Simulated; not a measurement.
The parent structure is Mg3Sb2 (space group P-3m1, No. 164).

```xyz
5
Lattice="4.5959 0.0000 0.0000 -2.2980 3.9802 0.0000 0.0000 0.0000 7.2716" Properties=species:S:1:pos:R:3 pbc="T T T"
Sb     0.0000     2.6535     1.6419
Sb     2.2980     1.3267     5.6296
Mg     0.0000     0.0000     0.0000
Mg     0.0000     2.6535     4.5983
Mg     2.2980     1.3267     2.6733
```

Levels (PAW): PBE (420 eV, without spin-orbit coupling); r2SCAN (500 eV, without spin-orbit coupling).

The geometry is relaxed with PBE.

| Property | Result |
|---|---|
| PBE pressure | 0.01 GPa |
| PBE band gap | 0.15 eV |
| PBE smallest direct gap | 1.02 eV |

**Question.** How does going to r2SCAN change the pressure, band gap and smallest direct gap?

**Answer.** The pressure drops by 0.885 GPa to -0.88 GPa; the band gap goes up by 0.44 eV (0.15 eV → 0.59 eV); the smallest direct gap increases by 0.67 eV to 1.69 eV.

Single points use the geometry relaxed with PBE. Their cutoffs differ, which shifts pressures a little. Spin-orbit coupling, missing from the scalar runs, can matter with Sb. No phonon test of stability was made. The zero or small gap of Mg3Sb2 can change with the level of theory.
